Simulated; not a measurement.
## Si (diamond structure), cut as [110] wire, round, 4.10 nm across, 4 periods a cell, H-ended

Level of theory: PBE, support functions at accuracy medium on the grid of 420 eV (PAW).

Basis: localised support functions (accuracy medium) on a full density matrix. k-points: zone centre alone; occupations: fixed; spin polarisation not allowed. Spin-orbit coupling is left out.

Geometry partly relaxed: the largest remaining force component is 0.450 eV/Å. The period along the axis is held at the bulk value.

Levels round the gap, from the highest filled one. The participation number counts the atoms that a level spreads over, the last column its weight on the ending and the atoms that carry it.

```tsv
level	E (eV)	participation number	weight
filled, level 2085	___	390	0.05
filled, level 2086	-0.15	681	0.05
filled, level 2087	-0.13	531	0.10
filled, level 2088	-0.13	563	0.04
filled, level 2089	-0.07	564	0.03
filled, level 2090	-0.07	533	0.08
filled, level 2091	-0.03	549	0.05
filled, level 2092	0.00	509	0.02
empty, level 2093	___	573	0.03
empty, level 2094	0.79	520	0.03
empty, level 2095	0.84	500	0.04
empty, level 2096	0.86	436	0.09
empty, level 2097	0.91	430	0.03
empty, level 2098	0.95	519	0.06
empty, level 2099	0.96	587	0.09
empty, level 2100	___	593	0.04
```

Question: Fill in the missing entries.

Answer: 
- empty, level 2093, E (eV): 0.78
- empty, level 2100, E (eV): 0.96
- filled, level 2085, E (eV): -0.20
